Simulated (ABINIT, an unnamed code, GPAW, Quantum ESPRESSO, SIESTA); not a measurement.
## One structure in several programs: Ir (Fm-3m, 1 atom in the cell)

Self-consistent single point, at a second geometry (lattice scaled by 0.98). First geometry:

```xyz
1
Lattice="0.0000 1.9507 1.9507 1.9507 0.0000 1.9507 1.9507 1.9507 0.0000" Properties=species:S:1:pos:R:3 pbc="T T T"
Ir     0.0000     0.0000     0.0000
```

Shared settings, as the unnamed code writes them: kpoints.mp_grid.grid = 14 14 14; scf.occupations.method = gaussian; scf.occupations.width = 0.01 Ry. Potentials and cutoffs stand in the table.

```
code                                                                                                                                model  ΔF from the first geometry (meV/atom)  pressure (GPa)       cutoff
----------------  -----------------------------------------------------------------------------------------------------------------------  -------------------------------------  --------------  -----------
unnamed                                                                                                                    PBE, PAW files                                   14.5           14.18      default
GPAW                                                                                         PBE, GPAW PAW datasets PBE (gpaw-data 1.0.1)                                    9.3           12.88       550 eV
SIESTA            GGA PBE, numerical atomic orbitals TZP, PseudoDojo PBE standard norm-conserving potentials (rewritten from UPF to PSML)                                   -4.1           11.50  grid 300 Ry
ABINIT                                                                                                        PBE, PAW (JTH v2.0 PBE PAW)                                   14.1           14.13        20 Ha
Quantum ESPRESSO                                                                                PBE, PSlibrary PAW (PBE) pseudopotentials                                   16.6           13.85        35 Ry
```

For Quantum ESPRESSO (by 0.8 GPa) the energy change implies a higher mean pressure, against the two pressures, than for the other programs: a sign of finite-basis (Pulay) stress.

On the unnamed code's run: spin-orbit coupling is off. Spin polarisation is off.

The spread over the programs that give each value: ΔF from the first geometry within 20.7 meV/atom; pressure within 2.68 GPa.

SIESTA uses small atom-centred bases, whose incompleteness enters pressures, forces and empty levels differently from a plane-wave cutoff. The unnamed code's pressure is given at a fixed set of plane waves, as the other plane-wave codes print theirs; with its correction for the finite basis it is 14.36 GPa. In the pressure, GPAW (by 1.11) and SIESTA (by 2.49) lie more than 1 GPa from the median of the plane-wave programs.

The starting cell comes from a database of computed structures (which also holds hypothetical and non-ambient phases and stackings), without a prior relaxation at this level. Its lattice was rescaled by a random factor within 2.5 % of one. For this run, on top of that: lattice scaled by 0.98.

Left out of this page: Elk and FLEUR (not drawn, or without a comparable value).

Keys are those of the unnamed code.
